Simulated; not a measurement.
**MoTe2, thickness series**

Base system: MoTe2 in the 2H-MoS2 type structure (space group P6_3/mmc, No. 194; layered, stacked along the Cartesian z axis).

```xyz
6
Lattice="3.4966 0.0000 0.0000 -1.7483 3.0282 0.0000 0.0000 0.0000 13.6958" Properties=species:S:1:pos:R:3 pbc="T T T"
Mo     0.0000     2.0188    10.2719
Mo     1.7483     1.0094     3.4240
Te     0.0000     2.0188     1.6069
Te     1.7483     1.0094     8.4548
Te     1.7483     1.0094    12.0890
Te     0.0000     2.0188     5.2411
```

Free-standing slabs (3 atom(s) a layer) normal to the stacking axis with 15 Å of vacuum; in-plane cell relaxed.

Method: PBE-D3(BJ), no SOC.

Computed cases, in order: 1 layer; 2 layers; 3 layers; 4 layers.

Problem. Between which two neighbouring cases does the gap turn between direct and indirect?

Solution. Between 1 layer (1.19 eV, direct at K) and 2 layers (0.83 eV, indirect, Γ → K–Γ (44 % along)). The whole series: 1 layer: 1.19 eV, direct at K; 2 layers: 0.83 eV, indirect, Γ → K–Γ (44 % along); 3 layers: 0.72 eV, indirect, Γ → K–Γ (40 % along); 4 layers: 0.68 eV, indirect, Γ → K–Γ (40 % along).

With Te present, leaving out spin-orbit coupling can change the band edges. Whether these cells are dynamically stable was not tested. The D3 term's C6 switches between coordination references near this geometry, which can add small steps to energies. Labels are those of the standard path for the cell's own space group.
